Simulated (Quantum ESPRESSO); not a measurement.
Density of states of AlH3 (Pnnm, 24 atoms in the cell).

```
AlH3
1.0
    5.37912     0.00000     0.00000
    0.00000     7.34038     0.00000
    0.00000     0.00000     5.74767
Al H
6 18
Direct
  0.71222   0.91434   0.00000
  0.28778   0.08566   0.00000
  0.21222   0.58566   0.50000
  0.78778   0.41434   0.50000
  0.50000   0.00000   0.50000
  0.00000   0.50000   0.00000
  0.29722   0.08403   0.29835
  0.70278   0.91597   0.70165
  0.70278   0.91597   0.29835
  0.29722   0.08403   0.70165
  0.79722   0.41597   0.20165
  0.20278   0.58403   0.79835
  0.20278   0.58403   0.20165
  0.79722   0.41597   0.79835
  0.59819   0.13791   0.00000
  0.40181   0.86209   0.00000
  0.09819   0.36209   0.50000
  0.90181   0.63791   0.50000
  0.32566   0.80090   0.50000
  0.67434   0.19910   0.50000
  0.82566   0.69910   0.00000
  0.17434   0.30090   0.00000
  0.00000   0.00000   0.00000
  0.50000   0.50000   0.50000
```

Computed with PBEsol, PseudoDojo standard norm-conserving (PBESOL) pseudopotentials (plane waves; Quantum ESPRESSO).

SCF settings: ecutwfc = 75 Ry; occupations = fixed; potentials = {Al: Al.upf, H: H.upf}; K_POINTS = automatic 3 3 3 1 1 1; nbnd = 22; conv_thr = 1e-09 Ry; mixing_beta = 0.3. Keys of the DOS step: nscf.calculation = nscf; nscf.verbosity = high; nscf.nbnd = 36; nscf.startingwfc = random; nscf.diago_thr_init = 1e-06; nscf.K_POINTS = automatic 5 5 5 0 0 0; dos.x.fildos = dos.dat; dos.x.Emin = -15 eV; dos.x.Emax = 30 eV; dos.x.DeltaE = 0.05 eV; dos.x.ngauss = 0; dos.x.degauss = 0.02205 Ry.

The starting cell comes from a database of computed structures (which also holds hypothetical and non-ambient phases and stackings), without a prior relaxation at this level.

Total DOS (both spins), as means of the tabulated values in each energy bin; the zero is the program's Fermi level or highest filled level, and the curve is cut to this window:

(E (eV), states/eV/cell): (-7.80, 3.59); (-7.40, 1.96); (-7.00, 1.23); (-6.60, 2.30); (-6.20, 3.17); (-5.80, 2.86); (-5.40, 3.54); (-5.00, 3.34); (-4.60, 2.46); (-4.20, 3.34); (-3.80, 5.73); (-3.40, 6.68); (-3.00, 7.21); (-2.60, 6.60); (-2.20, 4.77); (-1.80, 5.51); (-1.40, 7.25); (-1.00, 5.71); (-0.60, 5.06); (-0.20, 3.07); (0.20, 0.38); (0.60, 0.01); (1.00, 0.00); (1.40, 0.00); (1.80, 0.00); (2.20, 0.00); (2.60, 0.01); (3.00, 0.27); (3.40, 2.08); (3.80, 4.85); (4.20, 3.55); (4.60, 4.06)

The gap on the 5 5 5 mesh of the DOS step is 3.18 eV.
